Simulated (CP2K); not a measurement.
Band structure of WS2 (P1, 6 atoms in the cell).

```
CELL_PARAMETERS angstrom
      3.18422     0.00000     0.00000
     -1.59211     2.75761     0.00000
      0.00000     0.00000    12.97828
ATOMIC_POSITIONS crystal
  W  0.33145 0.66297 0.24884
  W  0.66929 0.33883 0.75059
  S  0.33611 0.66783 0.63187
  S  0.67055 0.33755 0.36929
  S  0.66439 0.32919 0.12896
  S  0.32821 0.66362 0.87044
```

Level of theory: CP2K 2026.2 with PBE, GPW, DZVP-MOLOPT-PBE-GTH basis, GTH-PBE potentials (POTENTIAL_UZH).

Settings: CUTOFF = 500 Ry; REL_CUTOFF = 60 Ry; KPOINTS/SCHEME = MONKHORST-PACK 6 6 2; GAMMA_CENTERED = T; XC_FUNCTIONAL = PBE; W/BASIS_SET = DZVP-MOLOPT-PBE-GTH-q14; W/POTENTIAL = GTH-PBE-q14; S/BASIS_SET = DZVP-MOLOPT-PBE-GTH-q6; S/POTENTIAL = GTH-PBE-q6; METHOD = GPW; EPS_DEFAULT = 1e-10; EXTRAPOLATION = USE_GUESS; NGRIDS = 5; SCF_GUESS = ATOMIC.

The starting cell comes from a database of computed structures (which also holds hypothetical and non-ambient phases and stackings), without a prior relaxation at this level. Its atoms were displaced at random from the sites of space group no. 194. Spin-orbit coupling is off. Values carry the incompleteness of an atom-centred basis.

**Question.** Predict the gap along the standard path and the places of the band edges.

**Answer.** The gap along the path is 1.19 eV, from Γ to K; the smallest direct gap on it is 1.72 eV.

Levels in eV from the top of the valence band on the SCF mesh, bands 23 to 27:
| point | 23 | 24 | 25 | 26 | 27 |
|---|---|---|---|---|---|
| Γ | -2.20 | -1.78 | -0.90 | 0.00 | 2.21 |
| M | -1.98 | -1.88 | -1.56 | -1.46 | 2.27 |
| K | -2.88 | -2.87 | -0.63 | -0.53 | 1.19 |
| A | -2.23 | -2.20 | -0.31 | -0.28 | 2.21 |
| L | -1.96 | -1.90 | -1.51 | -1.50 | 2.28 |
| H | -2.94 | -2.92 | -0.60 | -0.57 | 1.19 |

Higher empty bands are left out: an atom-centred basis made for the valence describes them poorly.
